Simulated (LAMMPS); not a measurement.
Crystal growth and melting at the (110) interface of CdTe (zinc blende) with its melt.

Method: classical MD, pair style sw, file CdTe.sw; code LAMMPS.

```tsv
T (K)	speed	direction
940	3.5 ± 0.1 m/s	the crystal grows
1080	6.4 ± 0.2 m/s	the crystal grows
1220	3.7 ± 0.1 m/s	the crystal grows
1350	-3.2 ± 0.2 m/s	the crystal melts back
```

Caution: the real compound melts congruently only under the pressure of its own vapour and loses its more volatile element when open.

Uncertainties are statistical and leave out the potential's own error.
